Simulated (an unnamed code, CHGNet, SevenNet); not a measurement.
**P (model structure, started from the lonsdaleite type, P6₃/mmc, No. 194, 4 atoms in the cell): properties by level of theory**

```
level (code)           lattice parameter a (Å)  c axis length (Å)
---------------------  -----------------------  -----------------
CHGNet 0.3.0                             3.657              6.084
CHGNet-r²SCAN                            3.643              6.157
SevenNet-0                               4.242              5.159
r²SCAN (unnamed code)                          3.272             11.466
r²SCAN+rVV10 (unnamed code)                    3.262             10.686
```

Caveats: the rows are two different structures in the same space group. Under r²SCAN and r²SCAN+rVV10 the crystal has opened into separate buckled layers stacked along c, each atom with three neighbours. CHGNet 0.3.0, CHGNet-r²SCAN and SevenNet-0 keep a network bonded along c too, so their gaps to the r²SCAN rows are no plain errors in bond length. SevenNet-0's cell also moved over 20 % in volume from its start. The unnamed code's density-functional and Hartree–Fock values are scalar-relativistic unless marked +SOC, with PAW data made under PBE.

The computed numbers hold no vibrational or temperature effects.

A model structure was made by putting elements into a prototype or built by hand; it is no filed structure, need not be a known phase, and can be a saddle point held by its symmetry.

The unnamed code is an electronic-structure program.
